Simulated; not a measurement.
Start from LiNbO3 (space group R-3c, No. 167).

```
LiNbO3
1.0
    2.59116     1.49601     4.54918
   -2.59116     1.49601     4.54918
    0.00000    -2.99202     4.54918
Li Nb O
2 2 6
Direct
  0.75000   0.75000   0.75000
  0.25000   0.25000   0.25000
  0.00000   0.00000   0.00000
  0.50000   0.50000   0.50000
  0.62960   0.87040   0.25000
  0.37040   0.12960   0.75000
  0.25000   0.62960   0.87040
  0.75000   0.37040   0.12960
  0.87040   0.25000   0.62960
  0.12960   0.75000   0.37040
```

Cartesian axes are those of the cell as printed.

Level of theory: PBEsol, PAW, 420 eV (no spin-orbit coupling).

Base values:

- Valley order = F (1/2, 0, 1/2) 2.55 eV; Γ 2.60 eV
- Smallest direct gap = 2.65 eV

Now apply this change: biaxial strain −0.79 %, plane normal [001], relaxed out of plane (Cartesian); in-plane vectors clamped, the third vector and the atoms free.

Task: How does this affect the energy relative to the base, in-plane stress, valley order, out-of-plane strain and smallest direct gap?

Result: The energy rises by 1.2 meV/atom; the mean in-plane stress (compression positive) comes out as +2.3 GPa; the valley order (the lowest conduction-band minima on the path, energy above the VBM, named in the base's zone) goes from F (1/2, 0, 1/2) 2.55 eV; Γ 2.60 eV to F (1/2, 0, 1/2) 2.57 eV; Γ 2.62 eV; the out-of-plane strain comes out as +0.60 %; the smallest direct gap grows by 0.03 eV to 2.68 eV.

No phonon test of stability was made.
